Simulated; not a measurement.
A 97-atom cell of N on the O site + 1 H in wurtzite ZnO, charge 0, off equilibrium (a step of a relaxation). These are PBE, PAW (plane waves to 420 eV) values and carry that method's errors. 2×2×2 shifted k-points, no spin polarisation. The relaxation began from host sites, with small random moves. Other starts of this defect can end lower.

```
97
Lattice="9.838 0.000 0.000 0.000 11.360 0.000 0.000 0.000 10.588" Properties=species:S:1:pos:R:3 pbc="T T T"
Zn    -0.048     1.877     5.256
Zn    -0.035     3.761     2.627
Zn     1.635     0.964     2.651
Zn     1.650     4.730     5.293
N      0.025     1.913     2.014
O      0.001     3.757     4.670
O      1.675     0.936     4.670
O      1.630     4.724     2.009
Zn    -0.029     1.923    10.622
Zn    -0.001     3.774     7.930
Zn     1.637     0.941     7.920
Zn     1.665     4.706    10.541
O     -0.002     1.895     7.269
O     -0.019     3.781     9.893
O      1.657     0.969     9.910
O      1.641     4.736     7.301
Zn    -0.004     7.579     5.288
Zn    -0.037     9.472     2.624
Zn     1.650     6.638     2.642
Zn     1.639    10.416     5.287
O     -0.001     7.579     2.002
O      0.004     9.467     4.644
O      1.636     6.620     4.645
O      1.653    10.418     1.972
Zn     0.010     7.584    10.574
Zn     0.001     9.472     7.940
Zn     1.633     6.624     7.932
Zn     1.676    10.441    10.585
O     -0.001     7.567     7.295
O     -0.003     9.468     9.944
O      1.634     6.625     9.942
O      1.634    10.407     7.287
Zn     3.275     1.887     5.288
Zn     3.288     3.737     2.621
Zn     4.912     0.934     2.636
Zn     4.923     4.723     5.295
O      3.294     1.883     2.030
O      3.285     3.786     4.646
O      4.918     0.935     4.645
O      4.918     4.726     1.998
Zn     3.283     1.910    10.578
Zn     3.288     3.779     7.936
Zn     4.915     0.938     7.932
Zn     4.927     4.737    10.577
O      3.286     1.892     7.285
O      3.275     3.784     9.942
O      4.923     0.944     9.941
O      4.917     4.732     7.295
Zn     3.288     7.569     5.291
Zn     3.278     9.461     2.642
Zn     4.918     6.619     2.641
Zn     4.921    10.407     5.282
O      3.288     7.569     1.997
O      3.283     9.457     4.652
O      4.916     6.624     4.647
O      4.911    10.405     1.998
Zn     3.278     7.581    10.575
Zn     3.283     9.465     7.936
Zn     4.916     6.622     7.935
Zn     4.912    10.419    10.584
O      3.279     7.573     7.293
O      3.277     9.470     9.935
O      4.917     6.621     9.944
O      4.923    10.413     7.292
Zn     6.557     1.882     5.284
Zn     6.535     3.749     2.607
Zn     8.249     0.928     2.639
Zn     8.189     4.729     5.301
O      6.542     1.886     1.966
O      6.561     3.786     4.646
O      8.202     0.969     4.644
O      8.198     4.713     2.023
Zn     6.588     1.843    10.573
Zn     6.554     3.777     7.935
Zn     8.203     0.939     7.914
Zn     8.212     4.736    10.517
O      6.556     1.896     7.287
O      6.555     3.783     9.941
O      8.183     0.934     9.941
O      8.197     4.737     7.294
Zn     6.558     7.562     5.288
Zn     6.556     9.465     2.638
Zn     8.195     6.632     2.634
Zn     8.201    10.398     5.281
O      6.556     7.570     2.002
O      6.558     9.463     4.642
O      8.198     6.627     4.649
O      8.161    10.399     2.003
Zn     6.559     7.576    10.574
Zn     6.550     9.466     7.933
Zn     8.202     6.620     7.937
Zn     8.209    10.395    10.552
O      6.555     7.572     7.295
O      6.564     9.466     9.941
O      8.194     6.626     9.950
O      8.201    10.412     7.290
H     -0.006     5.223     3.124
```

**Question.** Which atoms (counted from 1) feel the largest forces, and how much energy is released by the end of this relaxation?

**Answer.** 
```
atom     Fx     Fy     Fz  size (eV/Å)
----  -----  -----  -----  -----------
Zn2    0.34  -1.62  -0.22         1.66
Zn67   0.39   0.59  -0.43         0.83
O72   -0.44   0.32  -0.54         0.77
Zn9    0.23  -0.35   0.63         0.76
O71   -0.44  -0.55   0.22         0.74
Zn1    0.64  -0.33   0.09         0.72
```
Relaxation lowers the energy by 3.13 eV.
